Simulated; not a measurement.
The (21-32) surface of hcp Y in its 1x1 cell, outermost plane spacing 0.37 Å in the ideal cut (one of several cuts of this face)

Calculation: PBE (plane waves to 420 eV, PAW).

Slab: 20 atoms, 10.3 Å thick at the start (thin: gaps and levels are the slab's own); k 6x5x1, smearing 0.1 eV, dipole-corrected; all atoms relaxed; start symmetry kept, larger cells not searched; no spin, no spin-orbit, no U.

```yaml
surface energy (mean of both faces): 68 meV/Å²
surface_energy_before_relaxation: 1.14 J/m²
work_function_of_the_top_face: 3.00 eV
energy_released_by_relaxation: 0.38 eV
cost: around 19 core-minutes (rough)
```
